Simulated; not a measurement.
A dielectric-response calculation of O2 (C2/m, 2 atoms in the cell) with the program.

Level of theory: LDA (PW92), default PAW files made with PBE (plane waves).

```
CELL_PARAMETERS angstrom
      2.86566    -1.67073     0.00000
      2.86566     1.67073     0.00000
     -2.40646     0.00000     3.66528
ATOMIC_POSITIONS crystal
  O  0.02545 0.02545 0.15557
  O  0.97455 0.97455 0.84443
```

Reference input (self-consistent single point, DFT, LDA (PW92), plane waves, default PAW files made with PBE): basis.ecutwfc = 420 eV; kpoints.mp_grid.grid = 9 9 7; hamiltonian.xc = lda; hamiltonian.pseudopotentials = {kind: paw} (the program's default PAW files); scf.occupations.method = fixed. This run's input differs from it in these lines:

Input:
```diff
@@ -11,3 +11,3 @@
 kpoints:
-  mp_grid: { grid: [9, 9, 7] }
+  mp_grid: { grid: [4, 4, 3], shift: [0.5, 0.5, 0.5] }
 hamiltonian:
@@ -17,6 +17,4 @@
   occupations: { method: fixed }
-output:
-  forces: true
-  eigenvalues: true
-  stress: true
+dielectric:
+  field_mesh: kpoints
```

Output, abridged:

```
SCF iter   1: F=—  HF=-1104.097900 eV  |F-HF|=—  |Δ(HF+E_count)|=         —  Δρ=1.69e-2  dr2=6.20e-2  ethr=1.77e-3  ⟨swp⟩=4.4  Hψ=1277  notcnv=0  defer=32
all-band conjugate gradients solve this SCF's bands
   [... lines left out ...]
SCF iter  97: F=—  HF=-1104.079408 eV  |F-HF|=—  |Δ(HF+E_count)|=   3.36e-6  Δρ=7.73e-3  dr2=5.10e-3  ethr=2.76e-6  ⟨swp⟩=1.0  Hψ=240  notcnv=0
SCF iter  98: F=—  HF=-1104.079400 eV  |F-HF|=—  |Δ(HF+E_count)|=   7.89e-6  Δρ=7.66e-3  dr2=5.02e-3  ethr=2.76e-6  ⟨swp⟩=1.0  Hψ=576  notcnv=0
SCF iter  99: F=—  HF=-1104.079403 eV  |F-HF|=—  |Δ(HF+E_count)|=   2.18e-6  Δρ=2.97e-3  dr2=7.52e-4  ethr=2.76e-6  ⟨swp⟩=1.0  Hψ=576  notcnv=0
SCF iter 100: F=—  HF=-1104.079377 eV  |F-HF|=—  |Δ(HF+E_count)|=   2.61e-5  Δρ=7.48e-3  dr2=4.78e-3  ethr=2.76e-6  ⟨swp⟩=1.0  Hψ=576  notcnv=0  recentre
Error: did not converge after 100 iterations: dr2 = 4.78e-3 (threshold 1.00e-10), under the density mixer `msr1`, which `scf.mixing.algorithm: auto` chose by the deck's other keys (type `scf.mixing.algorithm: msr1` to keep it); at k-index 19, counted from 0 in this SCF's own list of k-points, the highest band that the last eigensolve's fill by count filled, -1.105126 eV, and the lowest that it left empty, -1.104871 eV, lay 2.549e-4 eV apart, the closest at any k-point: where those lie closer than the levels still move from one iteration to the next, and no symmetry of the run holds them equal, such a fill need not settle, and opposed starting moments at zero total moment, or else [...]
```

The ground-state SCF did not converge, so no dielectric response was obtained. Both runs were made without spin polarisation, although O2 molecules are spin triplets and the solid is a magnetic insulator. In this non-magnetic state the bands overlap (by 0.29 eV in the reference run), so that neither fixed occupations nor an insulator's dielectric response suits it. 

The starting cell comes from a database of computed structures (which also holds hypothetical and non-ambient phases and stackings), without a prior relaxation at this level. Its lattice was rescaled by up to half a per cent.
